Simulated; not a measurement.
Pressure series in MgO

Base system: MgO in the rock salt structure (space group Fm-3m, No. 225).

```
MgO
1.0
    0.00000     2.12694     2.12694
    2.12694     0.00000     2.12694
    2.12694     2.12694     0.00000
Mg O
1 1
Direct
  0.50000   0.50000   0.50000
  0.00000   0.00000   0.00000
```

Cell and atoms are relaxed at each pressure.

Levels (PAW): PBE (420 eV, scalar-relativistic without spin-orbit coupling); PBEsol (420 eV, without spin-orbit coupling).

The base cell above is that of PBE; each level relaxes its own structures.

| case | band gap, PBE | band gap, PBEsol |
|---|---|---|
| pressure −2 GPa | 4.33 eV | 4.50 eV |
| pressure −1 GPa | 4.40 eV | 4.56 eV |
| pressure 0.3 GPa | 4.48 eV | 4.64 eV |
| pressure 0.7 GPa | 4.50 eV | 4.66 eV |
| pressure 1.5 GPa | 4.55 eV | 4.71 eV |
| pressure 3 GPa | 4.64 eV | 4.80 eV |
| pressure 5 GPa | 4.76 eV | 4.91 eV |
| pressure 7.5 GPa | 4.90 eV | 5.05 eV |
| pressure 10 GPa | 5.04 eV | 5.18 eV |

PBE lies below PBEsol in every row, and the difference is slightly smaller at 10 GPa than at −2 GPa. They put the cases in the same order.

Load acts through the strain it causes; cell and atoms are relaxed under it. Stability against distortions was not tested. No other phases were tried under pressure. The base started in Pnma and relaxed to Fm-3m at this level.
